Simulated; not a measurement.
The reference is PbO2 in the rutile structure (space group P4_2/mnm, No. 136).

```
PbO2
1.0
    4.99830     0.00000     0.00000
    0.00000     4.99830     0.00000
    0.00000     0.00000     3.41149
Pb O
2 4
Cartesian
  0.00000   0.00000   0.00000
  2.49915   2.49915   1.70575
  1.53757   1.53757   0.00000
  4.03672   0.96158   1.70575
  0.96158   4.03672   1.70575
  3.46073   3.46073   0.00000
```

Cartesian axes are those of the cell as printed.

All numbers come from PBEsol, no spin-orbit coupling.

It is then changed as follows: every lattice vector is shortened by 3.00 %; the atoms relax in the strained cell.

Problem. Predict the stress tensor and what it implies for the stiffness.

Solution. Stress of the strained cell less that of the base (GPa, compression positive):
```
   14.4     0.0     0.0
    0.0    14.4     0.0
    0.0     0.0    18.8
```

Then B = −ΔP/(ΔV/V₀) with ΔV/V₀ = -0.0873 gives secant stiffness values (nonlinear terms included at this strain): B (at held cell shape, above the free-shape value) ≈ 181 GPa.

As a check, the harmonic strain energy −½ V₀ Δσ:ε is 63 meV/atom; the computed energy rise is 56 meV/atom.

Stability against distortions was not tested. The final runs are not spin-polarised.
